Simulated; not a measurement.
Cell of (GaAs)7/(InAs)7 zinc blende (110) superlattice on InAs (the substrate's cell is 0.2 % off cubic on its mesh, so the two in-plane strains differ), with its geometry taken from a PBE run:

```
CELL_PARAMETERS angstrom
      4.37775     0.00000     0.00000
      0.00000     6.17891     0.00000
      0.00000     0.00000    29.14741
ATOMIC_POSITIONS crystal
  Ga 0.00000 0.99747 0.99781
  As 0.50000 0.23009 0.99818
  Ga 0.50000 0.49176 0.06495
  As 0.00000 0.73293 0.06446
  Ga 0.00000 0.99119 0.13246
  As 0.50000 0.23397 0.13268
  Ga 0.50000 0.49111 0.20051
  As 0.00000 0.73398 0.20051
  Ga 0.00000 0.99119 0.26855
  As 0.50000 0.23397 0.26833
  Ga 0.50000 0.49176 0.33606
  As 0.00000 0.73293 0.33655
  Ga 0.00000 0.99747 0.40320
  As 0.50000 0.23009 0.40283
  In 0.50000 0.50715 0.47457
  As 0.00000 0.76415 0.47384
  In 0.00000 0.01166 0.54978
  As 0.50000 0.26300 0.55058
  In 0.50000 0.51304 0.62557
  As 0.00000 0.76308 0.62527
  In 0.00000 0.01321 0.70051
  As 0.50000 0.26276 0.70051
  In 0.50000 0.51304 0.77544
  As 0.00000 0.76308 0.77574
  In 0.00000 0.01166 0.85124
  As 0.50000 0.26300 0.85043
  In 0.50000 0.50715 0.92645
  As 0.00000 0.76415 0.92717
```

These are HSE06 with spin-orbit coupling (plane waves to 420 eV, PAW) values and carry that method's errors.  Its k-point mesh 4×3×1, Fermi–Dirac width 0.01 eV. HSE06 ran on meshes of its own (4×3×1); its edges and gaps are taken over the mesh and over extra points off it, mostly where PBE has its edges.

Give the plane-averaged electrostatic potential energy of an electron along the normal (the smooth PAW potential), about its mean over the cell.


```
z (Å) | V (eV)
    0.000 | ############# -0.20
    0.437 | ############## 0.01
    1.020 | ######################### 1.58
    1.457 | ############# -0.13
    1.895 | ############# -0.19
    2.478 | ################ 0.33
    2.915 | ########################### 1.96
    3.498 | ############# -0.20
    3.935 | ############# -0.18
    4.372 | ############### 0.07
    4.955 | ########################### 1.82
    5.392 | ############## -0.06
    5.829 | ############# -0.17
    6.412 | ################ 0.26
    6.850 | ############################ 2.00
    7.433 | ############# -0.15
    7.870 | ############# -0.19
    8.307 | ############## -0.02
    8.890 | ########################### 1.88
    9.327 | ############## -0.04
    9.764 | ############# -0.19
   10.347 | ############### 0.13
   10.785 | ########################## 1.78
   11.367 | ############# -0.18
   11.805 | ############# -0.21
   12.242 | ############## -0.02
   12.825 | ############################ 2.07
   13.262 | ######### -0.80
   13.699 |  -2.04
   14.282 | #### -1.45
   14.719 | ########################## 1.74
   15.302 | ################# 0.46
   15.740 | # -1.95
   16.177 |  -2.04
   16.760 | ################# 0.41
   17.197 | ############################## 2.33
   17.634 | ########## -0.58
   18.217 |  -2.09
   18.654 | #### -1.56
   19.237 | ############################# 2.23
   19.675 | ################## 0.53
   20.112 | # -1.89
   20.695 | # -1.95
   21.132 | ################ 0.28
   21.569 | ############################## 2.30
   22.152 | #### -1.44
   22.589 |  -2.09
   23.172 | ######### -0.78
   23.609 | ############################# 2.25
   24.047 | ################### 0.65
   24.630 |  -2.02
   25.067 | # -1.99
   25.504 | ################ 0.21
   26.087 | ########################### 1.92
   26.524 | ##### -1.31
   27.107 |  -2.06
   27.544 | ######## -0.97
   27.982 | ############################ 1.98
   28.564 | ############### 0.07
   29.002 | ############# -0.22
```
